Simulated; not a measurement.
A periodic model of amorphous Mo30N15:

```xyz
45
Lattice="8.3452 0.0000 0.0000 0.0000 8.3452 0.0000 0.0000 0.0000 8.3452" Properties=species:S:1:pos:R:3 pbc="T T T"
Mo     3.6350     0.2768     4.8515
Mo     4.7405     2.6407     5.0068
Mo     6.1708     5.1802     1.4246
Mo     1.1440     2.1109     1.3638
Mo     5.2341     1.1940     7.3076
Mo     2.5216     8.2361     0.5880
Mo     7.3434     6.1633     7.5782
Mo     2.4666     2.0283     6.7137
Mo     7.7629     8.3308     1.8046
Mo     0.5781     4.9952     1.7863
Mo     1.0332     0.8150     4.1574
Mo     5.3011     4.1448     7.1287
Mo     0.3510     5.3230     4.7352
Mo     6.8371     8.2256     4.9701
Mo     2.1845     6.8327     3.3383
Mo     4.0783     4.3910     2.9818
Mo     1.8725     3.3180     3.8880
Mo     4.6308     7.2455     2.3551
Mo     5.9048     5.4230     4.6381
Mo     7.4688     2.6211     5.9682
Mo     0.9785     4.4536     7.0793
Mo     7.4950     3.0621     3.2417
Mo     3.1698     5.4373     0.5190
Mo     8.2619     0.5900     7.4981
Mo     5.5364     1.2559     2.6614
Mo     3.1445     4.9369     5.5945
Mo     1.7665     7.2485     6.4874
Mo     4.7789     6.8780     6.7809
Mo     4.0352     2.8131     0.7287
Mo     7.0647     2.6998     0.5640
N      5.6219     3.2394     2.0373
N      3.0801     3.8766     7.4712
N      4.9381     6.5203     0.4840
N      6.4929     1.7685     4.4019
N      0.5187     2.5277     7.6604
N      4.0066     6.2566     4.1158
N      7.3481     5.0577     3.1943
N      4.3066     0.6921     1.0433
N      0.3602     7.3522     4.8971
N      7.2469     4.6410     6.2319
N      7.7001     6.5373     1.1233
N      2.3173     3.7797     1.8131
N      1.4088     0.2245     2.2659
N      3.3875     0.1679     6.8937
N      6.5590     7.9462     6.9610
```

Computed with PBE, scalar-relativistic without spin-orbit coupling (plane waves to 420 eV, PAW). The usual formal charges leave 135 electrons over, and the cell is metallic, with no gap at the Fermi energy.

Preparation: random packing, a CHGNet melt and quench, and a DFT relaxation. N atoms were pushed apart under 1.9 Å during the dynamics, to hinder bonds among them. The hot cell started wider than the set density and was brought back towards it in steps. It is the lowest in DFT energy of 2 quenches. It is a model cell: composition and starting density were chosen by hand, and all elements were melted together. No dispersion term was used. Its density started from a set value of 9.69 and ended at 8.82 g/cm³. Cooling (nominally 450 K/ps over its main leg) ran many orders faster than in experiment, which tends to leave more defects and strain. One small periodic cell is one sample of the glass; other quenches scatter about these values. The volume was free in the relaxation, at fixed shape. Stress components on the final sampling reach 3.9 GPa. On a 2×2×2 Γ-centred mesh force components of up to 0.49 eV/Å stay, since the relaxation ran on one k-point at (1/4, 1/4, 1/4).

Cut-offs for bonds: Mo-Mo 3.04 Å, Mo-N 2.58 Å, N-N 1.70 Å. Two cations that share two anions don't count as bonded, nor two that share one unless they lie closer than Mo-Mo 2.95 Å.

Give the coordination numbers, mean bond lengths and angles.


```json
{
  "Mean coordination of Mo by anions": "2.67 (2 with 1, 8 with 2, 18 with 3, 2 with 4); 74 close contacts or bonds between cations besides",
  "Mean coordination of N": "5.33 (2 with 4, 6 with 5, 7 with 6)",
  "Mean Mo-Mo close contact": "2.797 Å (spread 0.111 Å, 74 counted)",
  "Mean Mo-N bond": "2.122 Å (spread 0.098 Å, 80 counted)",
  "Bond angle at Mo": "mean 97.6°, spread 32.9°",
  "Bond angle at N": "mean 105.3°, spread 28.6°"
}
```

What Bader charges do the atoms carry, from a run on one k-point at (1/4, 1/4, 1/4)?

Means (range): Mo +0.70 e (+0.27 to +1.08), N -1.40 e (-1.46 to -1.28).
| atom | charge (e) |
|---|---|
| Mo1 | +0.40 |
| Mo2 | +0.30 |
| Mo3 | +1.04 |
| Mo4 | +0.80 |
| Mo5 | +0.80 |
| Mo6 | +0.95 |
| Mo7 | +1.08 |
| Mo8 | +0.79 |
| Mo9 | +0.83 |
| Mo10 | +0.80 |
| Mo11 | +0.60 |
| Mo12 | +0.47 |
| Mo13 | +0.84 |
| Mo14 | +0.99 |
| Mo15 | +0.68 |
| Mo16 | +0.60 |
| Mo17 | +0.27 |
| Mo18 | +0.73 |
| Mo19 | +0.76 |
| Mo20 | +0.82 |
| Mo21 | +0.53 |
| Mo22 | +0.77 |
| Mo23 | +0.71 |
| Mo24 | +0.58 |
| Mo25 | +0.66 |
| Mo26 | +0.44 |
| Mo27 | +0.52 |
| Mo28 | +0.79 |
| Mo29 | +0.94 |
| Mo30 | +0.49 |
| N31 | -1.46 |
| N32 | -1.43 |
| N33 | -1.28 |
| N34 | -1.44 |
| N35 | -1.46 |
| N36 | -1.43 |
| N37 | -1.36 |
| N38 | -1.32 |
| N39 | -1.35 |
| N40 | -1.44 |
| N41 | -1.33 |
| N42 | -1.42 |
| N43 | -1.41 |
| N44 | -1.44 |
| N45 | -1.42 |
